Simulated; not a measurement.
Response to strain in ZnO

Base system: ZnO in the wurtzite structure (space group P6_3mc, No. 186; a = 3.279 Å, c = 5.294 Å). Axes: x lies along a and z along c of the hexagonal cell.

Strains are applied to the cell and any free atomic positions relax.

Computed with PBE (PAW, no spin-orbit coupling).

Notes on the quantities. energy relative to the base: free energy F.

| uniaxial strain ε_xx (%) | energy relative to the base (meV/atom) |
|---|---|
| 0 | 0.0 |
| 0.6 | 0.3 |
| 1.2 | ? |
| 1.8 | 2.3 |
| 2.4 | 4.1 |
| 3 | 6.4 |

Question: Fit ΔE = Aε² + Bε³ (ε in %) to the rows shown and predict the withheld row.

Answer: Least squares on the printed values gives A = 0.716 and B = -0.0015 meV/atom (largest residual 0.0 meV/atom); this predicts 1.0 meV/atom, and the run gives 1.0 meV/atom, in agreement.

No phonon test of stability was made.
